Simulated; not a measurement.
Functionals compared on CO on the 1x1 (0001) surface of corundum (cut with top plane Al), one in a 1x1 cell, started at the site 'hollow Al-O-O-O over O at depth 2.3 Å #2', in the program (plane waves, PAW). The structure was relaxed with PBE; the other rows are single points on it, each with its references at the same level. Cutoff 420 eV (500 eV for r2SCAN). HSE06 used the coarser mesh 4x4x1.

Host crystal: corundum, with a band gap (PBE, scalar-relativistic without spin-orbit coupling).

Set-up: 22 atoms, 6.7 Å thick at the start under the adsorbate (thin: gaps and levels are the slab's own); mesh 6x6x1; 0.01 eV smearing; dipole correction on; 9 atoms held, the rest relaxed; no symmetry held; no spin, no spin-orbit, no U, no dispersion correction. At the end it is bonded to Al. In PBE it is, or lies within 0.03 eV of, the lowest of the starts that converged. These notes are the PBE run's. Adsorption energies are against CO(g). A negative adsorption energy means that the adsorbate is more stable on the surface than in its reference.

A dash marks a value that is undefined for that row or was read on another mesh.

| functional | adsorption energy (eV) | gap of the slab on its k-mesh (eV) | highest filled level below the top vacuum level (eV) | rough cost of the single point |
|---|---|---|---|---|
| PBE | -0.43 | 2.25 | 4.72 | – |
| RPBE | -0.29 | 2.21 | 4.59 | roughly 60 core-seconds |
| r2SCAN | -0.51 | 2.72 | 5.00 | very roughly 120 core-seconds |
| HSE06 | -0.39 | – | – | roughly 14 core-minutes |

The program is an electronic-structure code.
